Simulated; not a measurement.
We look at the reaction energy. Reaction: 2 RuO2 (rutile) + 2 TiN (rock salt) → 2 TiO2 (rutile) + 2 Ru (hcp) + N2 (gas). A negative value means that the right-hand side lies lower.

TiO2 (rutile, P4₂/mnm), 6 atoms in the cell; spin state with PBE: run without spin, k-point mesh 12×8×8 on the run's own vectors.
```cif
data_O4Ti2
_chemical_formula_sum 'Ti2 O4'
_space_group_name_H-M_alt 'P42/mnm'
_space_group_IT_number 136
_space_group_name_Hall '-P 4n 2n'
_cell_length_a 4.64333
_cell_length_b 4.64333
_cell_length_c 2.96385
_cell_angle_alpha 90.000
_cell_angle_beta 90.000
_cell_angle_gamma 90.000
loop_
_atom_site_label
_atom_site_type_symbol
_atom_site_symmetry_multiplicity
_atom_site_Wyckoff_symbol
_atom_site_fract_x
_atom_site_fract_y
_atom_site_fract_z
_atom_site_occupancy
Ti1 Ti 2 b 0.00000 0.00000 0.50000 1
O1 O 4 g 0.30513 0.30513 0.50000 1
```

Ru (hcp, P6₃/mmc), 2 atoms in the cell; spin state with PBE: run without spin, k-point mesh 30×30×14 on the run's own vectors. Conventional cell: a = b = 2.7219 Å, c = 4.2939 Å, α = β = 90.00°, γ = 120.00°.

RuO2 (rutile, P4₂/mnm), 6 atoms in the cell; metallic (partly filled levels) with PBE; spin state with PBE: run without spin, k-point mesh 12×8×8 on the run's own vectors.
```yaml
crystal:
  lattice:
    - [0.00000, 0.00000, 3.11890]
    - [4.52339, 0.00000, 0.00000]
    - [0.00000, 4.52339, 0.00000]
  atoms:
    - { symbol: Ru, position: [0.50000, 0.50000, 0.50000] }
    - { symbol: Ru, position: [0.00000, 0.00000, 0.00000] }
    - { symbol: O, position: [0.50000, 0.80566, 0.19434] }
    - { symbol: O, position: [0.50000, 0.19434, 0.80566] }
    - { symbol: O, position: [0.00000, 0.30566, 0.30566] }
    - { symbol: O, position: [0.00000, 0.69434, 0.69434] }
```

TiN (rock salt, Fm-3m), 2 atoms in the cell; metallic (partly filled levels) with PBE; spin state with PBE: run without spin, k-point mesh 14×14×14 on the run's own vectors.
```cif
data_NTi
_chemical_formula_sum 'Ti1 N1'
_space_group_name_H-M_alt 'P 1'
_space_group_IT_number 1
_cell_length_a 3.00310
_cell_length_b 3.00310
_cell_length_c 3.00310
_cell_angle_alpha 60.000
_cell_angle_beta 60.000
_cell_angle_gamma 60.000
loop_
_space_group_symop_operation_xyz
  'x, y, z'
loop_
_atom_site_label
_atom_site_type_symbol
_atom_site_fract_x
_atom_site_fract_y
_atom_site_fract_z
_atom_site_occupancy
Ti1 Ti 0.00000 0.00000 0.00000 1
N1 N 0.50000 0.50000 0.50000 1
```

An isolated N2 molecule (singlet) in a box of 11 × 11 × 13 Å.

All numbers come from an electronic-structure code, plane waves with PAW, the program's default PAW set, cutoff 420 eV, 500 eV for r2SCAN. The structures are at rest with PBE; other levels are single points on them, but for the rows marked own geometry. Neutral cells; Fermi-Dirac smearing of at most 0.10 eV in the solids, energies taken to zero width. The lattices are those relaxed with PBE, so at other levels the solids can be strained, which adds to the spread. A dispersion term (D3(BJ), or D4 for r2SCAN) was computed beside these levels and is taken off wherever the name lacks it. Static lattices, no vibrational contributions. No structure search was made; lower ones may exist. The d electrons get no Hubbard U.

**Question.** Predict the value from PBE.

**Answer.** -5.11 eV, for 2 RuO2 (rutile) + 2 TiN (rock salt) → 2 TiO2 (rutile) + 2 Ru (hcp) + N2 (gas).

**Question.** What do the other levels give, and how wide is the spread?

**Answer.** 
```tsv
Method	value (eV)	less PBE
PBE+D3(BJ)	-4.64	0.47
r2SCAN (own geometry)	-5.01	0.10
```

The levels span 0.47 eV, from PBE (-5.11) to PBE+D3(BJ) (-4.64).
